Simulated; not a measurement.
# HfO2, pressure series

The parent structure is HfO2 in the fluorite structure (space group Fm-3m, No. 225; a = 5.098 Å).

Cell and atoms are relaxed at each pressure.

Levels (PAW, earlier PAW set): PBE (420 eV, without spin-orbit coupling); r2SCAN (500 eV, no spin-orbit coupling).

The base cell above is that of PBE; each level relaxes its own structures.

| case | shift of the gap caused by the change, PBE | shift of the gap caused by the change, r2SCAN |
|---|---|---|
| pressure −2 GPa | -0.02 eV | -0.02 eV |
| pressure −1 GPa | -0.01 eV | -0.01 eV |
| pressure 3 GPa | +0.03 eV | +0.03 eV |
| pressure 7 GPa | +0.07 eV | +0.07 eV |
| pressure 15 GPa | +0.13 eV | +0.13 eV |
| pressure 30 GPa | +0.24 eV | +0.24 eV |
| pressure 50 GPa | +0.35 eV | +0.36 eV |
| pressure 75 GPa | +0.46 eV | +0.47 eV |
| pressure 100 GPa | +0.50 eV | +0.54 eV |

The two levels differ most at 100 GPa, by a few hundredths of an eV. They put the cases in the same order.

Spin-orbit coupling, missing from the scalar runs, can matter with Hf. Load acts through the strain it causes; cell and atoms are relaxed under it. Stability against distortions was not tested. No other phases were tried under pressure. This is not the structure that HfO2 has at room temperature and ambient pressure.
